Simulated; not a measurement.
Consider a 32-atom cell of Al(As,N) started in the zinc blende structure, site fractions As 0.875, N 0.125, short-range order -0.05 among the nearest mixed sites of the first mixed sublattice (0 is random, a negative value favours unlike neighbours), space group Fmm2 at the end, an ordered arrangement that its symmetry holds. Its start:

```yaml
crystal:
  lattice:
    - [-5.55601, 5.56482, 5.55601]
    - [5.56802, -5.56482, 5.56802]
    - [5.55601, 5.56482, -5.55601]
  atoms:
    - { symbol: Al, position: [0.00630, 0.25000, 0.75630] }
    - { symbol: Al, position: [0.04680, 0.55033, 0.54776] }
    - { symbol: Al, position: [0.99912, 0.75000, 0.24912] }
    - { symbol: Al, position: [0.24646, 0.94967, 0.74743] }
    - { symbol: Al, position: [0.99822, 0.00389, 0.00027] }
    - { symbol: Al, position: [0.25292, 0.24524, 0.50292] }
    - { symbol: Al, position: [0.29776, 0.55033, 0.29680] }
    - { symbol: Al, position: [0.45378, 0.75000, 0.70378] }
    - { symbol: Al, position: [0.25549, 0.75000, 0.95036] }
    - { symbol: Al, position: [0.49743, 0.94967, 0.49646] }
    - { symbol: Al, position: [0.50630, 0.25000, 0.25630] }
    - { symbol: Al, position: [0.74433, 0.49611, 0.74638] }
    - { symbol: Al, position: [0.49638, 0.49611, 0.99433] }
    - { symbol: Al, position: [0.70036, 0.75000, 0.50549] }
    - { symbol: Al, position: [0.75027, 0.00389, 0.24822] }
    - { symbol: Al, position: [0.75768, 0.25476, 0.00768] }
    - { symbol: As, position: [0.25393, 0.51615, 0.01017] }
    - { symbol: N, position: [0.26146, 0.75000, 0.73972] }
    - { symbol: As, position: [0.25946, 0.99272, 0.50946] }
    - { symbol: As, position: [0.48934, 0.23497, 0.98986] }
    - { symbol: As, position: [0.25490, 0.26503, 0.25437] }
    - { symbol: As, position: [0.49568, 0.51891, 0.74568] }
    - { symbol: N, position: [0.48972, 0.75000, 0.51146] }
    - { symbol: As, position: [0.72677, 0.98109, 0.97677] }
    - { symbol: As, position: [0.48778, 0.98385, 0.24402] }
    - { symbol: As, position: [0.73986, 0.23497, 0.73934] }
    - { symbol: As, position: [0.76017, 0.51615, 0.50393] }
    - { symbol: As, position: [0.01152, 0.75000, 0.99469] }
    - { symbol: As, position: [0.74469, 0.75000, 0.26152] }
    - { symbol: As, position: [0.99402, 0.98385, 0.73778] }
    - { symbol: As, position: [0.00437, 0.26503, 0.50490] }
    - { symbol: As, position: [0.01675, 0.50728, 0.26675] }
```

The mixing enthalpy is taken against the end members in the zinc blende type (which need not be the stable form of AlN), relaxed in the same cell and mesh.

Method: PBE (plane waves to 420 eV, PAW). No spin–orbit coupling; PBE gaps are too small against experiment. Its k-point mesh 3×3×3, Fermi–Dirac width 0.01 eV.

```json
[
 {"end member": "AlAs", "weight": "0.875", "volume per atom (Å³)": "23.52", "PBE gap (eV)": "1.51"},
 {"end member": "AlN", "weight": "0.125", "volume per atom (Å³)": "10.67", "PBE gap (eV)": "3.31"}
]
```

**Question.** Predict the alloy's volume, bond lengths, mixing enthalpy and gap.

**Answer.** volume per atom: 21.32 Å³
Al–As bonds (within 1.22 times the sum of covalent radii): 2.469 Å on average, from 2.416 to 2.541 (56)
Al–N bonds (within 1.22 times the sum of covalent radii): 2.017 Å on average, from 1.982 to 2.076 (8)
mixing enthalpy per site of the mixed sublattice: 202 meV
departure of the mean lattice parameter from Vegard's line: -0.3 %
PBE gap over the mesh and listed points off it: 0.53 eV
